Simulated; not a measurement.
**What 3 layers does to Sb**

The reference is Sb in the A7 type structure (space group R-3m, No. 166; a = 4.3213 Å, c = 11.0396 Å (hexagonal axes)).

Modification: a free-standing slab of 3 layers (6 atoms, 2 a layer) is cut normal to the stacking axis, with 15 Å of vacuum and the in-plane cell relaxed.

All numbers come from PBE-D3(BJ) (plane waves to 420 eV, PAW, no SOC). Γ-centred 11×8×1 mesh, Fermi–Dirac width 0.05 eV, for the changed cell.

| quantity | base | changed | shift |
|---|---|---|---|
| shortest interatomic distance | 293.2 pm | 276.7 pm | -16.45 pm |
| band gap | zero | zero | – |
| excess energy per area of both faces (slab less bulk energy over the cell's area: twice a surface energy) (uncertain by up to 0.04 J/m²) | – | 1.40 J/m² | – |
| thickness between the outermost nuclei | – | 4.38 Å | – |

Final structure:

```
CELL_PARAMETERS angstrom
      4.08243     0.07633     0.00000
     -0.11926     6.19503     0.00000
      0.00000     0.00000    19.32129
ATOMIC_POSITIONS crystal
  Sb 0.25003 0.52672 0.38672
  Sb 0.24997 0.97328 0.38672
  Sb 0.74988 0.01139 0.50000
  Sb 0.75012 0.48861 0.50000
  Sb 0.25003 0.52672 0.61328
  Sb 0.24997 0.97328 0.61328
```

Cost of the whole job for the changed cell (relaxation, final SCF and bands): around 12 core-minutes (rough).

Slab and bulk use different k-meshes, which limits the precision of the excess energy. Spin-orbit coupling, missing from the scalar runs, can matter with Sb. Whether these cells are dynamically stable was not tested.

The program is a quantum-chemistry and plane-wave code.
